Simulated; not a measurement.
Consider the following.

```xyz
2
Lattice="3.1473 0.0000 0.0000 -1.5736 2.7671 0.0000 0.0000 0.0000 5.1966" Properties=species:S:1:pos:R:3 pbc="T T T"
Mg     1.5736     0.9162     3.8974
Mg     0.0000     1.8509     1.2991
```

No spin polarisation.

Calculations: PBE/PAW, no spin-orbit coupling. Γ-centred 21×21×11 mesh, Fermi–Dirac width 0.1 eV.

### Question
Predict the pressure, band gap and space group.

### Answer
The pressure (mean of the normal stresses, compression positive) is 0.6 GPa and the band gap comes out as zero. The space group is Cmcm (No. 63).

The cells carry an imposed strain or load. Whether these cells are dynamically stable was not tested. The cell was made from Mg in the hcp (Mg type) structure (space group P6_3/mmc, No. 194) by this change: uniaxial strain ε_xx = −1.50 %.
